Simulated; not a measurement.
**KCl: thickness series**

Base system: KCl in the rock salt structure (space group Fm-3m, No. 225).

```
KCl
1.0
    0.00000     3.19058     3.19058
    3.19058     0.00000     3.19058
    3.19058     3.19058     0.00000
Cl K
1 1
Cartesian
  0.00000   0.00000   0.00000
  3.19058   3.19058   3.19058
```

Cartesian axes are those of the cell as printed.

Free-standing slabs (2 atom(s) a layer) normal to the z axis with 15 Å of vacuum; in-plane cell held at bulk.

Calculations: PBE (PAW, no spin-orbit coupling).

Computed cases, in order: 1 layer; 2 layers; 3 layers; 4 layers; 5 layers; 6 layers; 7 layers.

Task: Between which two neighbouring cases does the gap turn between direct and indirect?

Result: Between 1 layer (4.61 eV, indirect, M → Γ) and 2 layers (4.89 eV, direct at Γ). The whole series: 1 layer: 4.61 eV, indirect, M → Γ; 2 layers: 4.89 eV, direct at Γ; 3 layers: 4.89 eV, direct at Γ; 4 layers: 4.92 eV, direct at Γ; 5 layers: 4.93 eV, direct at Γ; 6 layers: 4.93 eV, direct at Γ; 7 layers: 4.94 eV, direct at Γ.

Stability against distortions was not tested. k-point labels follow each cell's own Brillouin zone.
